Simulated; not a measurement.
Take Nb in the bcc (W type) structure (space group Im-3m, No. 229; a = 3.311 Å; relaxed with 0.1 eV smearing) as the base. Axes: x, y, z lie along the cube axes.

The values are results of plane-wave PAW DFT at the PBE level (unnamed code 420 eV), without spin-orbit coupling, not measurements.

Perturbation: uniaxial strain ε_zz = −2.50 %, all other strain components held at zero; the atoms relax in the strained cell.

Predict the stress tensor and what it implies for the stiffness.

Stress of the strained cell less that of the base (GPa, compression positive):
```
    3.6     0.0     0.0
    0.0     3.6     0.0
    0.0     0.0     6.4
```

Then −Δσ_ii/ε with ε = -0.0250 gives secant stiffness values (nonlinear terms included at this strain): C33 ≈ 255 GPa, C13 ≈ 143 GPa and C23 ≈ 143 GPa.

As a check, the harmonic strain energy −½ V₀ Δσ:ε is 9.0 meV/atom; the computed energy rise is 8.9 meV/atom.

No phonon test of stability was made. All final runs are without spin polarisation.
